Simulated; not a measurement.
Input:

```yaml
crystal:
  lattice:
    - [-0.04185, 3.07796, 3.09068]
    - [3.07796, -0.04185, 3.09068]
    - [3.03611, 3.03611, 0.00000]
  atoms:
    - { symbol: Pb, position: [0.00000, 0.00000, 0.00000] }
    - { symbol: Se, position: [0.50000, 0.50000, 0.50000] }
```

Method: r2SCAN with spin-orbit coupling, rigid bands (plane waves, PAW). Condition of this run: uniaxial stress along [110] of 1 GPa (compression positive) (the target of the relaxation). Cell: cell and atoms relaxed with r2SCAN, then loaded as said.

### Question
Is this a good metal at this level?

### Answer
No. No gap is resolved, and few carriers conduct, as in a semimetal or a zero-gap semiconductor. N(E_F) = 0.0033 states/eV a cell at 300 K and the Drude plasma energy along the best axis is 0.180 eV, dozens of times under that of a typical simple or noble metal. Real PbSe without stress is a narrow-gap semiconductor. Stress also shifts and splits the band edges, so this run alone doesn't tell how much of the missing gap is due to the level and how much to the load.
